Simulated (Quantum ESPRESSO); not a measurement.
# Several settings converged on TaS₂ (P-3m1, 3 atoms in the cell)

```yaml
crystal:
  lattice:
    - [3.39301, 0.00000, 0.00000]
    - [-1.69650, 2.93843, 0.00000]
    - [0.00000, 0.00000, 6.18648]
  atoms:
    - { symbol: Ta, position: [0.00000, 0.00000, 0.00000] }
    - { symbol: S, position: [0.66667, 0.33333, 0.75428] }
    - { symbol: S, position: [0.33333, 0.66667, 0.24572] }
```

Base method: PBEsol, SSSP 1.1.2 efficiency (PBE) pseudopotentials (plane waves; Quantum ESPRESSO).

Base settings: ecutwfc = 40 Ry; ecutrho = 320 Ry; occupations = smearing; smearing = gauss; degauss = 0.0073499 Ry; input_dft = pbesol; potentials = {Ta: Ta_pbe_v1.uspp.F.UPF, S: s_pbe_v1.4.uspp.F.UPF}; K_POINTS = automatic 5 5 3 0 0 0; conv_thr = 1e-10 Ry; mixing_beta = 0.3.

**Zone-centre phonons against the cutoff**

In this ladder: ph.x.tr2_ph = 1e-14; ph.x.fildyn = dyn.G; dynmat.x.fildyn = dyn.G; dynmat.x.asr = crystal. Moved along: ecutrho.

The mesh stays at the base's, so the ladder's end is converged at best in this setting alone.

Frequencies are those of the unrelaxed cell, without the LO-TO term of polar crystals.

Only quantities that move along the ladder and can be compared are tabulated.

```csv
ecutwfc,lowest optical frequency (cm⁻¹)
20 Ry,168.9
24 Ry,167.5
28 Ry,165.7
40 Ry,165.7
60 Ry,165.7
```

Coarsest ecutwfc that holds the lowest optical frequency within 1 cm⁻¹ of the last step, with all finer ones: 28 Ry; the step before is off by 1.8 cm⁻¹.

**Zone-centre phonons against the SCF threshold**

In this ladder: ph.x.tr2_ph = 1e-14; ph.x.fildyn = dyn.G; dynmat.x.fildyn = dyn.G; dynmat.x.asr = crystal.

The mesh stays at the base's, so the ladder's end is converged at best in this setting alone.

Frequencies are those of the unrelaxed cell, without the LO-TO term of polar crystals.

Only quantities that move along the ladder and can be compared are tabulated.

| conv_thr | highest zone-centre frequency (cm⁻¹) | lowest optical frequency (cm⁻¹) |
|---|---|---|
| 7.3e-05 Ry | 372.1 | 159.0 |
| 7.3e-07 Ry | 374.3 | 165.7 |
| 7.3e-09 Ry | 374.3 | 165.7 |
| 7.3e-11 Ry | 374.3 | 165.7 |
| 7.3e-13 Ry | 374.3 | 165.7 |

Coarsest conv_thr that holds the highest zone-centre frequency within 1 cm⁻¹ of the last step, with all finer ones: 7.3e-07 Ry; the step before is off by 2.2 cm⁻¹.

Coarsest conv_thr that holds the lowest optical frequency within 1 cm⁻¹ of the last step, with all finer ones: 7.3e-07 Ry; the step before is off by 6.7 cm⁻¹.

On the base run: the starting cell comes from a database of computed structures (which also holds hypothetical and non-ambient phases and stackings), without a prior relaxation at this level. Its lattice was rescaled by up to half a per cent. Spin polarisation is off; with an odd number of electrons in the cell that forces a metal, and a magnetic state may lie lower. In the base run, with a pressure of about -4 GPa the cell is away from its equilibrium volume at this level. Without a gap this mesh is coarse (it stands for a supercell whose shortest vector is 17 Å).
